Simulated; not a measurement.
Base system: ZrO₂ (space group P2_1/c, No. 14).

```
ZrO2
1.0
    5.18930     0.00000     0.00000
    0.00000     5.24180     0.00000
   -0.90344     0.00000     5.30261
Zr O
4 8
Direct
  0.27571   0.04384   0.21016
  0.72429   0.54384   0.28984
  0.72429   0.95616   0.78984
  0.27571   0.45616   0.71016
  0.06488   0.32613   0.35022
  0.93512   0.82613   0.14978
  0.93512   0.67387   0.64978
  0.06488   0.17387   0.85022
  0.45109   0.75674   0.47528
  0.54891   0.25674   0.02472
  0.54891   0.24326   0.52472
  0.45109   0.74326   0.97528
```

Calculations: plane-wave PAW DFT at the PBE level (unnamed code 420 eV), spin-orbit coupling left out, earlier PAW set.

One change was made to it. Results:

The gap character changes from indirect, Γ → Y₂ to indirect, Γ → k = (1/3, 0, -1/2) in the run's primitive reciprocal basis; the band gap shrinks by 1.28 eV to 2.38 eV; the width of the top valence band grows by 0.24 eV, from 0.68 eV to 0.92 eV; the volume per atom falls by 2.04 Å³ to 9.98 Å³.

Task: Name the change that was made.
A) O → F
B) Zr → Hf
C) Zr → Ti

Result: C, Zr → Ti. For comparison, the band gap in the other runs: Zr → Hf gives 4.04 eV; O → F gives 0.87 eV.

Spin-orbit coupling, missing from the scalar runs, can matter with Hf. Stability against distortions was not tested. As relaxed here, ZrF2 is a hypothetical phase, not in the database extracts checked. All final runs are without spin polarisation. This is not the structure that TiO2 has at room temperature and ambient pressure.
